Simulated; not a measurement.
Formation energy of the localised charge states of Al vacancy + O on the N site (V_Al+O_N) in wurtzite AlN (start: the Al site; N 1.91 Å away, along c; 96-site cell, 2×2×2 shifted sampling) against the Fermi level, N-rich (Δμ(Al) = -2.74 eV, Δμ(N) = 0.00 eV, Δμ(O) = -3.14 eV, bounded by corundum; only phases computed here count, gases as isolated molecules at 0 K). Method: PBE, PAW (plane waves to 420 eV).

Charges with a result: +1, 0, −1, −2. Others weren't obtained, and one of them could lie lower, also by skipping a charge.

Cell and caveats: 96-site cell; 2×2×2 shifted k-points; host gap 4.03 eV; charged states image-corrected; corrections reach 1.2 eV, so highly charged states may be off by several tenths; flagged in the runs: a host whose relaxation on this sampling wasn't shown to rest, a strain field that reaches the edge of the cell.

```tsv
E_F − E_VBM (eV)	q = +1	q = 0	q = −1	q = −2
0.00	4.67	4.77	5.84	7.70
0.50	5.17	4.77	5.34	6.69
1.01	5.68	4.77	4.83	5.69
1.51	6.18	4.77	4.33	4.68
2.02	6.68	4.77	3.83	3.67
2.52	7.19	4.77	3.32	2.66
3.03	7.69	4.77	2.82	1.65
3.53	8.20	4.77	2.31	0.64
4.03	8.70	4.77	1.81	-0.36
```

Crossings of the lowest lines: (+1/0) at 0.10 eV; (0/−1) at 1.07 eV; (−1/−2) at 1.86 eV.
